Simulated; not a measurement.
Base system: PbTiO3 (space group P4mm, No. 99; a = 3.860 Å, c = 4.260 Å).

Now apply this change: a hydrostatic pressure of 18 GPa.

Levels (PAW): PBEsol (420 eV, no spin-orbit coupling); r2SCAN (500 eV, no spin-orbit coupling); HSE06 (420 eV, scalar-relativistic without spin-orbit coupling).

One geometry, relaxed with PBEsol, under each level:

| level | band gap | lowest conduction level above the VBM at special points | pressure |
|---|---|---|---|
| PBEsol | 1.43 eV | Z 1.43 eV; Γ 1.44 eV; X 1.71 eV; R 3.35 eV | 18.00 GPa |
| r2SCAN | 1.78 eV | Z 1.78 eV; Γ 1.78 eV; X 2.04 eV; R 3.65 eV | 21.48 GPa |
| HSE06 | ___ | ___ | – |

Problem. Give the withheld HSE06 results.

Solution. 
- HSE06, band gap: 2.58 eV
- HSE06, lowest conduction level above the VBM at special points: Z 2.58 eV; Γ 2.58 eV; X 2.84 eV

Single points use the geometry relaxed with PBEsol. Their cutoffs differ, which shifts pressures a little. The hybrid gap comes from the SCF mesh plus the semilocal run's edge points and a few special points and is an upper bound. Spin-orbit coupling, missing from the scalar runs, can matter with Pb. Load acts through the strain it causes; cell and atoms are relaxed under it. No phonon test of stability was made. No other phases were tried under pressure. The final runs are not spin-polarised.
